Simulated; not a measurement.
Consider Be2C (space group Fm-3m, No. 225; a = 4.310 Å). Axes: x, y, z lie along the cube axes.

The values are results of PBEsol, without spin-orbit coupling, earlier PAW set, not measurements.

It is then changed as follows: the cell is stretched by 4.98 % along z with no lateral relaxation; the atoms relax in the strained cell.

Task: Predict the stress tensor and what it implies for the stiffness.

Result: Stress of the strained cell less that of the base (GPa, compression positive):
```
  -0.39    0.00    0.00
   0.00   -0.39    0.00
   0.00    0.00  -26.36
```

Then −Δσ_ii/ε with ε = 0.0498 gives secant stiffness values (nonlinear terms included at this strain): C33 ≈ 529 GPa, C13 ≈ 7.8 GPa and C23 ≈ 7.8 GPa.

As a check, the harmonic strain energy −½ V₀ Δσ:ε is 27 meV/atom; the computed energy rise is 28 meV/atom.

No phonon test of stability was made.
